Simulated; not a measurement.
We consider antifluorite K₂O, described by PBE (PAW).

Numerical settings: plane-wave cutoff 520 eV, 10×10×10 k mesh, Fermi–Dirac smearing 0.01 eV, scalar-relativistic PAW data made under PBE.

The cell has the measured lattice: a = 6.440 Å, b = 6.440 Å, c = 6.440 Å, α = 90.00°, β = 90.00°, γ = 90.00°.

Question: Give the computed band gap and smallest direct gap on the k points sampled.

Answer: 
- band gap: 1.78 eV (indirect)
- smallest direct gap on the k points sampled: 2.24 eV

Note: cell and atoms aren't relaxed at this level (pressure 0.5 GPa).

It cost about 9 core-seconds (a rough figure) of CPU time.

The program is a first-principles code.
